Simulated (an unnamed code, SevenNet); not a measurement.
For tetragonal perovskite PbTiO3, the machine-learned potential SevenNet-0 (trained on PBE and PBE+U data) gives:

* **equilibrium lattice constant a**: 3.837 Å
* **c axis length**: 4.844 Å

### Question
What does r²SCAN+SOC (unnamed code, plane waves, PAW) give for the same quantities?

### Answer

- lattice constant a: 3.840 Å (grows by 0.1 %)
- lattice parameter c: 4.505 Å (decreases by 7.0 %)

For comparison: lattice constant a 3.88 Å (measured, 0 K, extrapolated to 0 K; as tabulated in Zhang et al. (2017), arXiv:1702.04817); lattice parameter c 4.155 Å (measured, 0 K, extrapolated to 0 K; as tabulated in Zhang et al. (2017), arXiv:1702.04817).

Changes are worked out from the printed values.

Unless a cell is named, each level is at its own relaxed cell (SevenNet-0 14.26, r²SCAN+SOC 13.29 Å³/atom).

Levels without +SOC leave out spin–orbit coupling, which shifts energies and cells of such heavy elements.

The unnamed code's density-functional and Hartree–Fock values are scalar-relativistic unless marked +SOC, with PAW data made under PBE.
